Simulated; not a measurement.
The parent structure is Be2C (space group Fm-3m, No. 225; a = 4.311 Å).

Levels (PAW): PBEsol (420 eV, no SOC); HSE06 (420 eV, no SOC).

The geometry is relaxed with PBEsol.

- PBEsol band gap = 1.08 eV

What does HSE06 give at this geometry for the band gap?

The band gap increases by 0.84 eV (1.08 eV → 1.92 eV).

Single points use the geometry relaxed with PBEsol. HSE06 was sampled on its mesh, a few special points and the semilocal edge points, so its gap is an upper bound. No phonon test of stability was made.
